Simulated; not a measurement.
A W6S6 chain, off equilibrium:

```xyz
12
Lattice="17.5000 0.0000 0.0000 0.0000 16.5000 0.0000 0.0000 0.0000 4.4500" Properties=species:S:1:pos:R:3 pbc="T T T"
W     10.3000     8.2500     0.0000
W      7.9750     9.5923     0.0000
W      7.9750     6.9077     0.0000
W      7.2000     8.2500     2.2250
W      9.5250     6.9077     2.2250
W      9.5250     9.5923     2.2250
S      5.6934     8.2500     0.0000
S     10.2783     5.6029     0.0000
S     10.2783    10.8971     0.0000
S     11.8066     8.2500     2.2250
S      7.2217    10.8971     2.2250
S      7.2217     5.6029     2.2250
```

Level of theory: PBE+D3(BJ) (plane waves to 420 eV, PAW). Mesh 1×1×68. No spin polarisation, so a magnetic state wasn't tested. One-dimensional cell, images about 11 Å apart. A hypothetical model. Values not marked SOC lack spin–orbit coupling. Fermi–Dirac width 0.02 eV.

Question: What forces act on the atoms (eV/Å, in the order given)?

Answer: 
| atom | Fx | Fy | Fz |
|---|---|---|---|
| W1 | 1.256 | 0.000 | 0.000 |
| W2 | -0.628 | 1.088 | 0.000 |
| W3 | -0.628 | -1.088 | 0.000 |
| W4 | -1.256 | 0.000 | 0.000 |
| W5 | 0.628 | -1.088 | 0.000 |
| W6 | 0.628 | 1.088 | 0.000 |
| S7 | 2.120 | 0.000 | 0.000 |
| S8 | -1.060 | 1.836 | 0.000 |
| S9 | -1.060 | -1.836 | 0.000 |
| S10 | -2.120 | 0.000 | 0.000 |
| S11 | 1.060 | -1.836 | 0.000 |
| S12 | 1.060 | 1.836 | 0.000 |
